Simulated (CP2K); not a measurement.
CP2K run on W2SeS3 (P3m1, 12 atoms in the cell): self-consistent single point

Computed with LDA (Pade form), GPW, DZVP-MOLOPT-SR-GTH basis, GTH-PADE potentials (GTH_POTENTIALS) run with CP2K.

Input:

```
&GLOBAL
  PROJECT calc
  RUN_TYPE ENERGY_FORCE
  PRINT_LEVEL MEDIUM
&END GLOBAL
&FORCE_EVAL
  METHOD Quickstep
  STRESS_TENSOR ANALYTICAL
  &DFT
    BASIS_SET_FILE_NAME BASIS_MOLOPT
    POTENTIAL_FILE_NAME GTH_POTENTIALS
    &QS
      METHOD GPW
      EPS_DEFAULT 1E-10
    &END QS
    &MGRID
      CUTOFF 500
      REL_CUTOFF 40
      NGRIDS 5
    &END MGRID
    &SCF
      SCF_GUESS ATOMIC
      EPS_SCF 1E-7
      MAX_SCF 100
      ADDED_MOS 17
      &DIAGONALIZATION
        ALGORITHM STANDARD
      &END DIAGONALIZATION
      &MIXING
        METHOD BROYDEN_MIXING
        ALPHA 0.2
        NBUFFER 8
        BETA 1
      &END MIXING
    &END SCF
    &KPOINTS
      SCHEME MONKHORST-PACK 6 6 1
      GAMMA_CENTERED T
    &END KPOINTS
    &XC
      &XC_FUNCTIONAL PADE
      &END XC_FUNCTIONAL
    &END XC
    &PRINT
      &MO
        EIGENVALUES T
        OCCUPATION_NUMBERS T
        NDIGITS 8
        FILENAME mo
        &EACH
          QS_SCF 0
        &END EACH
        ADD_LAST NUMERIC
      &END MO
      &MULLIKEN ON
      &END MULLIKEN
    &END PRINT
  &END DFT
  &SUBSYS
    &CELL
      ABC 3.21517000 3.21517009 35.12253000
      ALPHA_BETA_GAMMA 90.00000000 90.00000000 119.99999909
      PERIODIC XYZ
    &END CELL
    &COORD
      SCALED
      W        0.00000000     0.00000000     0.09475000
      W        0.00000000     0.00000000     0.46918000
      W        0.33333300     0.66666700     0.28183000
      W        0.33333300     0.66666700     0.65715000
      Se       0.00000000     0.00000000     0.70557000
      Se       0.00000000     0.00000000     0.60874000
      S        0.00000000     0.00000000     0.32596000
      S        0.33333300     0.66666700     0.05065000
      S        0.33333300     0.66666700     0.42506000
      S        0.33333300     0.66666700     0.13886000
      S        0.33333300     0.66666700     0.51327000
      S        0.00000000     0.00000000     0.23772000
    &END COORD
    &KIND W
      BASIS_SET DZVP-MOLOPT-SR-GTH
      POTENTIAL GTH-PADE-q14
    &END KIND
    &KIND Se
      BASIS_SET DZVP-MOLOPT-SR-GTH
      POTENTIAL GTH-PADE-q6
    &END KIND
    &KIND S
      BASIS_SET DZVP-MOLOPT-SR-GTH
      POTENTIAL GTH-PADE-q6
    &END KIND
  &END SUBSYS
  &PRINT
    &FORCES ON
    &END FORCES
    &STRESS_TENSOR ON
    &END STRESS_TENSOR
  &END PRINT
&END FORCE_EVAL
```

The program printed (abridged):

```
 GLOBAL| Method name                                                        CP2K
 GLOBAL| Project name                                                       calc
 GLOBAL| Run type                                                   ENERGY_FORCE

 CELL| Volume [angstrom^3]:                                           314.430251
 CELL| Vector a [angstrom]:       3.215     0.000     0.000   |a| =     3.215170
 CELL| Vector b [angstrom]:      -1.608     2.784     0.000   |b| =     3.215170
 CELL| Vector c [angstrom]:       0.000     0.000    35.123   |c| =    35.122530
 CELL| Angle (b,c), alpha [degree]:                                    90.000000
 CELL| Angle (a,c), beta  [degree]:                                    90.000000
 CELL| Angle (a,b), gamma [degree]:                                   119.999999
 CELL| Numerically orthorhombic:                                              NO
 CELL| Periodicity                                                           XYZ

 DFT| Spin restricted Kohn-Sham (RKS) calculation                            RKS
 DFT| Multiplicity                                                             1
 DFT| Number of spin states                                                    1
 DFT| Charge                                                                   0
 DFT| XC density smoothing                                                  NONE
 DFT| XC derivatives                                                          PW

 QS| Method:                                                                 GPW
 QS| Density plane wave grid type                        NON-SPHERICAL FULLSPACE
 QS| Number of grid levels:                                                    5
 QS| Density cutoff [a.u.]:                                                250.0
 QS| Multi grid cutoff [a.u.]: 1) grid level                               250.0
   [... lines left out ...]
 BRILLOUIN| Wavefunction type                                            COMPLEX
 BRILLOUIN| List of Kpoints [2 Pi/Bohr]                                       20
 BRILLOUIN| Number           Weight            X              Y              Z
 BRILLOUIN|     1           0.05556       -0.33333       -0.33333        0.00000
 BRILLOUIN|     2           0.05556       -0.33333       -0.16667        0.00000
 BRILLOUIN|     3           0.05556       -0.33333        0.00000        0.00000
   [... 17 lines left out ...]
 *******************************************************************************

 Extrapolation method: initial_guess

 Re-scaling the density matrix to get the right number of electrons
                  # Electrons              Trace(P)               Scaling factor
                          104               104.000                        1.000

 Number of electrons:                                                        104
 Number of occupied orbitals:                                                 52
 Number of molecular orbitals:                                                69

 Number of orbital functions:                                                208
 Number of independent orbital functions:                                    208
 SCF WAVEFUNCTION OPTIMIZATION

  Step     Update method      Time    Convergence         Total energy    Change
     1 NoMix/Diag. 0.20E+00      -     1.00132867      -355.4590232861 -3.55E+02
     2 Broy./Diag. 0.20E+00      -     0.03393540      -354.4223610012  1.04E+00
     3 Broy./Diag. 0.20E+00      -     0.07380819      -354.0712953278  3.51E-01
     4 Broy./Diag. 0.20E+00      -     0.01821052      -353.5090874429  5.62E-01
     5 Broy./Diag. 0.20E+00      -     0.00532079      -353.7806402855 -2.72E-01
     6 Broy./Diag. 0.20E+00      -     0.00160865      -353.8259287840 -4.53E-02
     7 Broy./Diag. 0.20E+00      -     0.00300596      -353.8040495053  2.19E-02
   [... 26 lines left out ...]
    34 Broy./Diag. 0.20E+00      -     0.00000068      -353.8228849321 -5.12E-07
    35 Broy./Diag. 0.20E+00      -     0.00000038      -353.8228847488  1.83E-07
    36 Broy./Diag. 0.20E+00      -     0.00000024      -353.8228856898 -9.41E-07
    37 Broy./Diag. 0.20E+00      -     0.00000019      -353.8228856878  1.99E-09
    38 Broy./Diag. 0.20E+00      -     0.00000008      -353.8228849974  6.90E-07
  *** SCF run converged in    38 steps ***

  Electronic density on regular grids:       -103.9999999997        0.0000000003
  Core density on regular grids:              103.9999999886       -0.0000000114
  Total charge density on r-space grids:       -0.0000000111
  Total charge density g-space grids:          -0.0000000111

  Overlap energy of the core charge distribution:               0.00000002392791
  Self energy of the core charge distribution:               -594.46231439233554
  Core Hamiltonian energy:                                    131.60199326323934
  Hartree energy:                                             157.27452052810347
  Exchange-correlation energy:                                -48.23708442038350

  Total energy:                                              -353.82288499744828

                     Mulliken Population Analysis

 #  Atom  Element  Kind  Atomic population                           Net charge
       1     W        1         14.635973                             -0.635973
       2     W        1         14.646961                             -0.646961
       3     W        1         14.645824                             -0.645824
       4     W        1         14.089435                             -0.089435
       5     Se       2          5.945874                              0.054126
       6     Se       2          5.966007                              0.033993
       7     S        3          5.677261                              0.322739
       8     S        3          5.684056                              0.315944
       9     S        3          5.676469                              0.323531
      10     S        3          5.679969                              0.320031
      11     S        3          5.675232                              0.324768
      12     S        3          5.676940                              0.323060
 # Total charge                            104.000000                  0.000000

 ENERGY| Total FORCE_EVAL ( QS ) energy [hartree]           -353.822884603723821

 FORCES| Atomic forces [hartree/bohr]
   [... lines left out ...]
 FORCES|      3  5.27732878E-07 -4.34281502E-07  1.30759641E-04   1.30761427E-04
 FORCES|      4  5.30311831E-07 -3.16537241E-07 -9.96302067E-04   9.96302258E-04
 FORCES|      5 -2.92153579E-07  1.96406317E-07 -9.08100910E-03   9.08100910E-03
 FORCES|      6 -2.92718847E-07  1.55453120E-07  6.48929365E-03   6.48929366E-03
 FORCES|      7 -2.90744123E-07  2.34830361E-07 -7.64997260E-03   7.64997261E-03
 FORCES|      8  2.98182813E-07 -2.13134136E-07  9.36095790E-03   9.36095790E-03
 FORCES|      9  2.96524165E-07 -2.19126697E-07  7.43624739E-03   7.43624740E-03
 FORCES|     10  2.97105391E-07 -2.46175936E-07 -7.56394050E-03   7.56394051E-03
 FORCES|     11  2.95718706E-07 -2.46768680E-07 -7.54215698E-03   7.54215699E-03
 FORCES|     12 -2.91206961E-07  2.48698865E-07  7.46938445E-03   7.46938446E-03
 FORCES| Sum    -1.17093592E-07  6.76076512E-08 -1.27424326E-04
 FORCES| Total atomic force                                       1.27424398E-04

 STRESS| Analytical stress tensor [bar]
 STRESS|                        x                   y                   z
 STRESS|      x       -8.27484911108E+04  -9.34198092836E-02  -1.34060701955E-03
 STRESS|      y       -9.34198092836E-02  -8.27487687600E+04   1.61980696838E-03
 STRESS|      z       -1.34060701955E-03   1.61980696838E-03  -4.38200957621E+04
 STRESS| 1/3 Trace                                            -6.97724518776E+04
```

The run converged in 38 iterations.

The starting cell comes from a database of computed structures (which also holds hypothetical and non-ambient phases and stackings), without a prior relaxation at this level. Values carry the incompleteness of an atom-centred basis. The cell holds a slab of four layers with vacuum along c, so the averaged stress of about -7 GPa depends on the vacuum's thickness and isn't the pressure of a bulk crystal. The negative in-plane stress shows that the layers are stretched at this level.

Cost on one core of a shared machine: roughly 3 min.
